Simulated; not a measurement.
# Li on the 1x1 (10-10) surface of wurtzite ZnO (cut with top plane O + Zn), one in a 1x1 cell, started at the site 'over O at depth 0.9 Å'

Host crystal: wurtzite ZnO, with a band gap (PBE, scalar-relativistic without spin-orbit coupling).

The numbers are results of PBE (plane waves to 420 eV, PAW), not measurements.

Set-up: 17 atoms, 9.4 Å thick at the start under the adsorbate (thin: gaps and levels are the slab's own); mesh 6x4x1; 0.01 eV smearing; dipole correction on; 8 atoms held, the rest relaxed; start symmetry kept, larger cells not searched; spin-polarised, ending with about 0.1 μB a cell; orders that need a larger cell were not tried, no spin-orbit, no U, no dispersion correction. With an odd number of electrons and a fractional moment a cell, the covered slab is a metal in this run; its highest filled level is read on the k-mesh and so only near the Fermi level. At the end it is bonded to 2 O + 3 Zn. In PBE it is, or lies within 0.03 eV of, the lowest of the starts that converged.

```
Property                                                                                                                                         Result
--------------------------------------------------------------------------------------  ---------------------------------------------------------------
adsorption energy against an atom of bcc Li                                                                                              -14.2 kcal/mol
gap of the slab                                                                                                                            none (metal)
highest filled level below the top vacuum level                                                                                                 2.47 eV
change of the step from the bottom to the top vacuum level, against the clean slab                                                             -1.96 eV
energy released by relaxation                                                                                                                   1.21 eV
height of the binding atom over the mean of the host atoms within 0.3 Å of the top one                                                          1.200 Å
magnetic moment of the cell                                                                                                                     0.08 μB
nearest host atoms of the binding atom                                                                          O at 1.98 Å, Zn at 2.42 Å, Zn at 2.87 Å
largest move of a host atom                                                                                                                      0.44 Å
note                                                                                    in the relaxation the adsorbate left its starting site by 2.6 Å
cost                                                                                                                     around 16 core-minutes (rough)
```

A negative adsorption energy means that the adsorbate is more stable on the surface than in its reference.
